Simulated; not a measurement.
# What uniaxial strain ε_zz = −1.35 % does to Au

Base system: Au in the fcc (Cu type) structure (space group Fm-3m, No. 225; a = 4.124 Å). Axes: x, y, z lie along the cube axes.

Modification: the cell is compressed by 1.35 % along z with no lateral relaxation; the atoms relax in the strained cell.

The values are results of r2SCAN/PAW, no spin-orbit coupling, not measurements. k-mesh 19×19×19 (Γ-centred); smearing 0.05 eV (Fermi–Dirac).

- Volume per atom = 17.30 Å³ (base 17.54 Å³)
- Space group = I4/mmm (No. 139) (base Fm-3m (No. 225))
- Shortest interatomic distance = 2.897 Å (base 2.916 Å)
- Energy relative to the base (free energy F) = +1.5 meV/atom
- Pressure (mean of the normal stresses, compression positive) = 2.2 GPa (base 0.0 GPa)
- Band gap = zero (base zero)
- Stress (xx, yy, zz, yz, xz, xy; compression positive) = (2.2, 2.2, 2.1, 0.0, 0.0, 0.0) GPa (rough)

Cost of the whole job for the changed cell (relaxation, final SCF and bands): about 40 core-seconds (a rough figure).

Without a gap, meshes like the base's 19×19×19 leave anisotropic stresses uncertain by several tenths of a GPa, and small strain energies with them. No phonon test of stability was made.
